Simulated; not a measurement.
This concerns the energy of one form of C over another. The value is E(A) − E(B), in meV per atom.

A: C (Ibam), 6 atoms in the cell; this is a structure built by hand that this text hasn't matched to a measured one, k-point mesh 16×16×16 on the run's own vectors.
```xyz
6
Lattice="0.0000 -2.6491 0.0000 -3.6130 -1.3246 0.0542 -0.6763 -1.3246 -3.5495" Properties=species:S:1:pos:R:3 pbc="T T T"
C     -1.4148    -1.7905    -1.1529
C     -2.8745    -3.5077    -2.3424
C     -0.7298    -0.4660    -0.5947
C     -3.5595    -4.8322    -2.9006
C     -1.4105    -3.9736    -2.6486
C     -2.8788    -1.3246    -0.8467
```

B: C (graphite, P6₃/mmc), 4 atoms in the cell, k-point mesh 18×18×6 on the run's own vectors.
```yaml
crystal:
  lattice:
    - [2.46501, 0.00000, 0.00000]
    - [-1.23251, 2.13476, 0.00000]
    - [0.00000, 0.00000, 6.74110]
  atoms:
    - { symbol: C, position: [0.00000, 0.00000, 0.25000] }
    - { symbol: C, position: [0.00000, 0.00000, 0.75000] }
    - { symbol: C, position: [0.33333, 0.66667, 0.25000] }
    - { symbol: C, position: [0.66667, 0.33333, 0.75000] }
```

All numbers come from an electronic-structure code, plane waves with PAW, its PAW set soft_1, cutoff 420 eV, 500 eV for r2SCAN. The structures are at rest with PBE+D3(BJ); other levels are single points on them. Neutral cells; Fermi-Dirac smearing of at most 0.05 eV in the solids, energies taken to zero width. The lattices are those relaxed with PBE+D3(BJ), so at other levels the solids can be strained, which adds to the spread. A dispersion term (D3(BJ), or D4 for r2SCAN) was computed beside these levels and is taken off wherever the name lacks it. Space groups of crystals are read within 0.01 Å. No zero-point or thermal terms. No structure search was made; lower ones may exist. No phonons were computed, so the higher form may be unstable once its symmetry is let go.

Problem. Predict the value from r2SCAN.

Solution. 1122 meV/atom for A less B, so C (graphite, P6₃/mmc) (B) lies lower.

Problem. What do the other levels give, and how wide is the spread?

Solution. 
| Level | value (meV/atom) | less r2SCAN |
|---|---|---|
| PBE | 1081 | -41 |
| PBE+D3(BJ) | 1045 | -77 |

The levels shown span 77 meV/atom, from PBE+D3(BJ) (1045) to r2SCAN (1122).
